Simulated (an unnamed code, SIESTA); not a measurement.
**As (P-1, 2 atoms in the cell) computed with different codes at matched settings**

Self-consistent single point.

```
As
1.0
    1.87741     1.08392     3.70434
   -1.87741     1.08392     3.70434
    0.00000    -2.16785     3.70434
As
2
Direct
  0.21578   0.22546   0.22706
  0.78422   0.77454   0.77294
```

Shared settings, as the unnamed code writes them: kpoints.mp_grid.grid = 7 7 7; magnetization.spin_orbit = true; scf.occupations.method = fermi_dirac; scf.occupations.width = 0.0073 Ry. Potentials and cutoffs stand in the table.

```json
[
 {"code": "unnamed code", "model": "PBE with spin-orbit coupling, default PAW files", "pressure (GPa)": "2.61", "largest force (eV/Å)": "0.646", "cutoff": "30.9 Ry"},
 {"code": "SIESTA", "model": "GGA PBE with spin-orbit coupling, numerical atomic orbitals DZP, PseudoDojo PBE fully relativistic norm-conserving potentials (rewritten from UPF to PSML)", "pressure (GPa)": "–", "largest force (eV/Å)": "1.580", "cutoff": "grid 300 Ry"}
]
```

A dash marks a value that a program does not give, or that is left out as unsure.

The spread over the programs that give each value: largest force within 0.934 eV/Å.

SIESTA uses small atom-centred bases, whose incompleteness enters pressures, forces and empty levels differently from a plane-wave cutoff.

The starting cell comes from a database of computed structures (which also holds hypothetical and non-ambient phases and stackings), without a prior relaxation at this level. Its atoms were displaced at random from the sites of space group no. 166.

Left out of this page: Elk (not drawn, or without a comparable value).

Keys are those of the unnamed code.
